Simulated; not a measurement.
Subject: the surface energy of the Au(111) slab, the mean of its two faces. Reaction: 10 Au (fcc) → cell A.

A: a slab of Au (fcc, Fm-3m) cut along (111), 10 atoms, hexagonal cell of 2.94 Å (7.5 Å²), symmetry P-3m1 within 0.02 Å, 21.6 Å thick under 16 Å of vacuum, in-plane vectors held at the crystal's; planes from bottom to top: Au × 10; all atoms within 0.5 Å of the crystal's sites, in a cell too small to show a reconstruction; spin state with PBE: run without spin.

Method: PAW, neutral cells at 0 K with nuclei at rest, on structures from PBE. The program runs with its PAW set soft_1. Other levels take these structures. The lattices are those relaxed with PBE, so at other levels the solids can be strained, which can change the spread. No value holds a dispersion term: those computed beside PBE (D3(BJ)) and r2SCAN (D4) are taken off, and the other levels were run without one. Spin-orbit coupling is left out.

Measured surface energy, not of this face alone: 1.50 J/m² (liquid surface tension extrapolated to 0 K by a phenomenological method; average over faces; as tabulated in Patra and co-workers, 2017, arXiv:1702.08515). It is no value for one ideal face, so it sets the scale and ranks no level.

**Question.** What do the levels (PBE, LDA, PBEsol, RPBE, r2SCAN) give beside the measured value?

**Answer.** 
| Level | computed (J/m²) | computed less measured |
|---|---|---|
| PBE | 0.73 | -0.77 |
| LDA | 1.22 | -0.28 |
| PBEsol | 1.05 | -0.45 |
| RPBE | 0.50 | -1.00 |
| r2SCAN | 0.91 | -0.59 |

The levels shown span 0.72 J/m², from RPBE (0.50) to LDA (1.22).
